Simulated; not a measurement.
Habitual settings against a tight run: VCu3S4 (P-43m, 8 atoms in the cell)

Self-consistent single point.

```
VCu3S4
1.0
    5.32531     0.00000     0.00000
    0.00000     5.32531     0.00000
    0.00000     0.00000     5.32531
V Cu S
1 3 4
Direct
  0.00000   0.00000   0.00000
  0.00000   0.50000   0.00000
  0.50000   0.00000   0.00000
  0.00000   0.00000   0.50000
  0.76292   0.23708   0.76292
  0.23708   0.23708   0.23708
  0.23708   0.76292   0.76292
  0.76292   0.76292   0.23708
```

Computed with LDA (PW92), default PAW files made with PBE (plane waves).

Base settings: basis.ecutwfc = 420 eV; kpoints.mp_grid.grid = 6 6 6; hamiltonian.xc = lda; hamiltonian.pseudopotentials = {kind: paw} (the program's default PAW files); scf.occupations.method = gaussian; scf.occupations.width = 0.01 eV.

Tight run (finer mesh or higher cutoff; not a proven limit): basis.ecutwfc: 420 eV → 590 eV; kpoints.mp_grid.grid: 6 6 6 → 9 9 9; scf.convergence.dr2_threshold: default (1e-07 eV) → 1e-09 eV. It gave top of the valence band (on the code's own zero) 7.39 eV; gap on the k-point mesh 1.08 eV; pressure -2.39 GPa; largest force (vector length) 0.011 eV/Å.

Quick runs, as changes from the base:
- A: the base itself
- B: basis.ecutwfc: 420 eV → 295 eV; kpoints.mp_grid.grid: 6 6 6 → 8 8 8; kpoints.mp_grid.shift: default → 0.5 0.5 0.5
- C: basis.ecutwfc: 420 eV → 250 eV; scf.occupations.method: gaussian → fermi_dirac; scf.occupations.width: 0.01 eV → 0.272 eV; scf.convergence.dr2_threshold: default (1e-07 eV) → 0.0001 eV
- D: basis.ecutwfc: 420 eV → 210 eV; kpoints.mp_grid.grid: 6 6 6 → 2 2 2; hamiltonian.xc: lda → pbesol [PBEsol]
- E: basis.ecutwfc: 420 eV → 250 eV; kpoints.mp_grid.grid: 6 6 6 → 3 3 3; kpoints.mp_grid.shift: default → 0.5 0.5 0.5; scf.convergence.dr2_threshold: default (1e-07 eV) → 0.0001 eV
- F: basis.ecutwfc: 420 eV → 335 eV; kpoints.mp_grid.grid: 6 6 6 → 2 2 2; scf.occupations.method: gaussian → fermi_dirac; scf.occupations.width: 0.01 eV → 0.272 eV

Energies are extrapolated to zero smearing width, which holds to low order in the width alone.

Dashes: energy of D, another energy zero.

Gaps are read on each run's own mesh, which may miss the band edges.

† marks runs with another functional, U, potentials or spin treatment: their distance from the tight run is not a convergence error alone.

The count of work is k-points × plane waves × bands × iterations; it is no time. 

Pressures in the table are the program's without its Pulay estimate, at a fixed set of plane waves; the tight run's value above holds the estimate.

The starting cell comes from a database of computed structures (which also holds hypothetical and non-ambient phases and stackings), without a prior relaxation at this level. Its lattice was rescaled by a random factor within 2.5 % of one.

| run | energy less tight (meV/atom) | pressure less tight (GPa) | largest miss in a force vector (eV/Å) | gap on the mesh less tight (eV) | count of work / tight |
|---|---|---|---|---|---|
| A | 1.3 | -0.03 | 0.001 | -0.062 | 0.28 |
| B | 182.2 | -13.33 | 0.017 | 0.047 | 0.17 |
| C | 1176.2 | -60.82 | 0.074 | 0.072 | 0.11 |
| D† | – | -187.88 | 0.340 | 0.074 | 0.022 |
| E | 1168.8 | -61.21 | 0.122 | 0.165 | 0.021 |
| F | 50.2 | -1.87 | 0.084 | 0.005 | 0.043 |

The base run finds a smaller gap than the tight one, whose mesh may miss a band edge.

Among the runs at the tight run's level, the energy misses run from 1.3 to 1176.2 meV/atom.

Left out of this page: 2 runs of the series with a known weakness of the program.

Keys are those of the program.
